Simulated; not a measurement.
Take Lu in the hcp (Mg type) structure (space group P6_3/mmc, No. 194; a = 3.5062 Å, c = 5.4820 Å; relaxed with 0.1 eV smearing) as the base. Axes: x lies along a and z along c of the hexagonal cell.

All numbers come from PBE, without spin-orbit coupling.

The change: the cell is stretched by 2.00 % along x with no lateral relaxation; the atoms relax in the strained cell.

Estimate the effect on the stress.

The stress (xx, yy, zz, yz, xz, xy; compression positive) amounts to (-1.7, -0.6, -0.4, 0.0, 0.0, 0.0) GPa.

Whether these cells are dynamically stable was not tested.
